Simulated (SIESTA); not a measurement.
SIESTA 5.4.2, DFT, PBE, numerical atomic orbitals DZP, PseudoDojo PBE standard norm-conserving (rewritten from UPF to PSML): SrHfO3 (from the phase in space group 140, mp-3721) (O6Sr2Hf2), 10 atoms. Basis and mesh were picked for this test and aren't claimed converged.

```json
{
 "cell": "5.79, 5.79, 5.79 Å; 120.7, 120.7, 88.8°",
 "task": "scf",
 "k mesh": "4×4×4",
 "PAO.BasisSize": "DZP",
 "PAO.EnergyShift": "0.01 Ry",
 "MeshCutoff": "300 Ry",
 "ElectronicTemperature": "300 K",
 "MaxSCFIterations": "200",
 "SCF.DM.Tolerance": "0.0001",
 "Diag.ParallelOverK": "true",
 "SolutionMethod": "diagon (default)",
 "Diag.Algorithm": "Divide-and-Conquer (default)",
 "SCF.H.Tolerance": "0.001 eV (default)",
 "k-points": "44",
 "basis_orbitals": "134",
 "electrons": "80",
 "real_space_mesh": "54×54×50"
}
```

Settings of this run: SCF.Mixer.Method = linear, SCF.Mixer.Weight = 0.25, SCF.Mixer.History = 6, SCF.Mix = Hamiltonian, SCF.Mixer.Restart = 0, SCF.Mix.First = true; 2 ranks.

```tsv
iteration	FreeEng (eV)	dDmax	dHmax (eV)
1	-7631.495043	1.662857	9.070700
2	-7645.019146	0.280797	3.992460
3	-7646.303363	0.078230	1.886289
4	-7646.436323	0.025618	1.001440
5	-7646.468092	0.016706	0.576065
6	-7646.480024	0.011230	0.343484
7	-7646.484924	0.007614	0.208776
8	-7646.486988	0.005171	0.146657
9	-7646.487874	0.003510	0.102504
10	-7646.488260	0.002379	0.071342
11	-7646.488431	0.001611	0.049482
12	-7646.488508	0.001088	0.034225
13	-7646.488543	0.000734	0.023620
14	-7646.488559	0.000495	0.016273
15	-7646.488567	0.000333	0.011196
16	-7646.488570	0.000223	0.007696
17	-7646.488572	0.000150	0.005286
18	-7646.488573	0.000100	0.003676
19	-7646.488573	0.000067	0.002563
20	-7646.488573	0.000045	0.001789
21	-7646.488573	0.000030	0.001250
22	-7646.488573	0.000020	0.000875
```

It converged after 22 SCF iterations.

Task: Which change of one setting makes this cycle converge in far fewer steps?

Result: This is not unique; one that fits is SCF.Mixer.Method = Pulay (9 SCF iterations), all else kept. The first change moves the result by: energy equal as printed, forces (largest component) 0.013 meV/Å, pressure 0.0018 GPa. Counts are of single runs.
